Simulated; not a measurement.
```
Ge
1.0
    4.06941     0.00000     0.00000
   -2.03471     3.52421     0.00000
    0.00000     0.00000    26.63953
Ge
16
Direct
  0.00000   0.00000   0.99969
  0.00000   0.00000   0.09406
  0.66667   0.33333   0.12540
  0.66667   0.33333   0.21887
  0.33333   0.66667   0.25008
  0.33333   0.66667   0.34367
  0.00000   0.00000   0.37488
  0.00000   0.00000   0.46835
  0.66667   0.33333   0.49969
  0.66667   0.33333   0.59406
  0.00000   0.00000   0.62540
  0.00000   0.00000   0.71887
  0.33333   0.66667   0.75008
  0.33333   0.66667   0.84367
  0.66667   0.33333   0.87488
  0.66667   0.33333   0.96835
```

The numbers are results of PBE (plane waves to 420 eV, PAW), not measurements. Spin–orbit coupling is left out; PBE gaps are too small against experiment. Its k-point mesh 12×12×2, Fermi–Dirac width 0.01 eV.

**Question.** Which polytype is this, and how does it compare with the cubic form?

**Answer.** Ge 8H (hccchccc), stacking ACBACABC, hexagonality 25 %, space group P6_3/mmc (a stacking that need not occur in nature); +4.1 meV/atom against 3C, layer spacing over a = 0.8183 (ideal 0.8165).
